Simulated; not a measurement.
## What Sb → Ir does to Mg3Sb2

Take Mg₃Sb₂ (space group P-3m1, No. 164; a = 4.596 Å, c = 7.272 Å) as the base.

Now apply this change: every Sb is replaced by Ir, then cell and atoms are relaxed.

Calculations: PBE (plane waves to 420 eV, PAW, no spin-orbit coupling). k-mesh 12×12×9 (Γ-centred); smearing 0.05 eV (Fermi–Dirac), for the changed cell.

```json
[
 {"quantity": "volume per atom", "base": "26.60 Å³", "changed": "18.44 Å³", "shift": "-8.167 Å³"},
 {"quantity": "lattice parameter a", "base": "4.596 Å", "changed": "4.475 Å", "shift": "-0.121 Å"},
 {"quantity": "c/a ratio", "base": "1.582", "changed": "1.188", "shift": "-0.394"},
 {"quantity": "shortest interatomic distance", "base": "2.847 Å", "changed": "2.612 Å", "shift": "-0.235 Å"},
 {"quantity": "band gap", "base": "0.15 eV", "changed": "zero", "shift": "–"}
]
```

Final structure:

```xyz
5
Lattice="4.4748 0.0000 0.0000 -2.2374 3.8753 0.0000 0.0000 0.0000 5.3157" Properties=species:S:1:pos:R:3 pbc="T T T"
Ir     0.0000     2.5835     0.6454
Ir     2.2374     1.2918     4.6702
Mg     0.0000     0.0000     0.0000
Mg     0.0000     2.5835     3.3495
Mg     2.2374     1.2918     1.9661
```

With Ir and Sb present, leaving out spin-orbit coupling can change the band edges. No phonon test of stability was made. As relaxed here, Mg3Ir2 is a hypothetical phase, not in the database extracts checked. The final runs are not spin-polarised. Mg3Ir2 changed shape or symmetry markedly on relaxing and may have left the parent's structure type. Mg3Ir2 has a high density of states at the Fermi level and may be magnetic at this level. The zero or small gap of Mg3Sb2 can change with the level of theory.

The program is an electronic-structure code.
